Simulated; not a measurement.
# Response to strain in CuAu

The parent structure is CuAu (space group P4/mmm, No. 123; relaxed with 0.1 eV smearing).

```yaml
crystal:
  lattice:
    - [2.86941, 0.00000, 0.00000]
    - [0.00000, 2.86941, 0.00000]
    - [0.00000, 0.00000, 3.64523]
  atoms:
    - { symbol: Cu, position: [0.50000, 0.50000, 0.50000] }
    - { symbol: Au, position: [0.00000, 0.00000, 0.00000] }
```

Cartesian axes are those of the cell as printed.

Strains are applied to the cell and any free atomic positions relax; under biaxial strain the out-of-plane vector relaxes too; under stress the whole cell relaxes.

The values are results of Kohn–Sham DFT with the PBE functional, run with PAW and 420 eV plane waves, no spin-orbit coupling, not measurements.

Notes on the quantities. pressure: mean of the normal stresses, compression positive.

```json
[
 {"change": "base", "shortest interatomic distance": "272.7 pm", "pressure": "0.0 GPa"},
 {"change": "biaxial strain −3.08 %, plane normal [001], relaxed out of plane", "shortest interatomic distance": "274.6 pm", "pressure": "2.1 GPa"},
 {"change": "biaxial strain −1.40 %, plane normal [001], relaxed out of plane", "shortest interatomic distance": "273.6 pm", "pressure": "0.8 GPa"},
 {"change": "biaxial strain −0.44 %, plane normal [001], relaxed out of plane", "shortest interatomic distance": "273.0 pm", "pressure": "0.2 GPa"},
 {"change": "biaxial strain +1.86 %, plane normal [001], relaxed out of plane", "shortest interatomic distance": "271.5 pm", "pressure": "-0.3 GPa"},
 {"change": "uniaxial strain ε_xx = +5.77 %", "shortest interatomic distance": "277.2 pm", "pressure": "-6.6 GPa"},
 {"change": "uniaxial strain ε_yy = +3.62 %", "shortest interatomic distance": "275.5 pm", "pressure": "-4.5 GPa"},
 {"change": "uniaxial strain ε_zz = −1.17 %", "shortest interatomic distance": "271.3 pm", "pressure": "1.7 GPa"},
 {"change": "uniaxial stress, 3 GPa tension along x", "shortest interatomic distance": "276.8 pm", "pressure": "–"},
 {"change": "uniaxial stress, 3 GPa compression along x", "shortest interatomic distance": "273.4 pm", "pressure": "–"}
]
```

Stability under load was not tested beyond the relaxation. The final runs are not spin-polarised. Under uniaxial stress, 3 GPa tension along x the cell changed shape so far that it is another structure.
